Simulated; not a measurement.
Consider SiSe₂ (space group Ibam, No. 72; a = 6.2991 Å, b = 9.3068 Å, c = 5.8559 Å; made of chains).

Perturbation: every Se is replaced by S, then cell and atoms are relaxed.

Levels (PAW, earlier PAW set): PBEsol (420 eV, no SOC); PBEsol+SOC (420 eV, with spin-orbit coupling).

The geometry is relaxed with PBEsol.

* **PBEsol gap character**: indirect, Σ₀–Γ (11 % along) → G₀–X (50 % along)
* **PBEsol width of the top valence band**: 0.83 eV
* **PBEsol band gap**: 2.82 eV
* **PBEsol pressure**: 0.0 kbar

With PBEsol+SOC at the same geometry, the gap character is still indirect, Σ₀–Γ (11 % along) → G₀–X (50 % along); the width of the top valence band shrinks by 0.02 eV (0.83 eV → 0.81 eV); the band gap remains 2.82 eV; the pressure is still 0.0 kbar.

Single points use the geometry relaxed with PBEsol. The spin-orbit shifts are approximate. No phonon test of stability was made. No dispersion term is included in the PBEsol runs.
